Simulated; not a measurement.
Base system: KZnF3 in the cubic perovskite structure (space group Pm-3m, No. 221).

```yaml
crystal:
  lattice:
    - [4.05228, 0.00000, 0.00000]
    - [0.00000, 4.05228, 0.00000]
    - [0.00000, 0.00000, 4.05228]
  atoms:
    - { symbol: K, position: [0.00000, 0.00000, 0.00000] }
    - { symbol: Zn, position: [0.50000, 0.50000, 0.50000] }
    - { symbol: F, position: [0.50000, 0.00000, 0.50000] }
    - { symbol: F, position: [0.00000, 0.50000, 0.50000] }
    - { symbol: F, position: [0.50000, 0.50000, 0.00000] }
```

Cartesian axes are those of the cell as printed.

All numbers come from DFT with PBEsol, PAW potentials and a 420 eV plane-wave cutoff, no spin-orbit coupling.

Base values:

| Quantity | Result |
|---|---|
| Smallest direct gap | 5.52 eV |
| Band gap | 3.71 eV |
| Pressure | 0.01 GPa |

Perturbation: a pure shear with ε_xy = ε_yx = 0.0133, atoms relaxed at fixed cell.

Problem. Estimate the effect on the smallest direct gap.

Solution. The smallest direct gap decreases by 0.057 eV (5.52 eV → 5.47 eV).

Problem. What does the calculation give for the band gap after the change?

Solution. The band gap stays 3.71 eV.

Problem. Estimate the effect on the energy relative to the base.

Solution. The energy grows by 1.0 meV/atom.

Problem. Predict the new pressure.

Solution. The pressure (mean of the normal stresses, compression positive) is nearly the same (0.01 GPa against 0.02 GPa).

The cells carry an imposed strain or load. No phonon test of stability was made. Many cubic perovskites are stable only at high temperature; tilts and polar distortions were not tested.
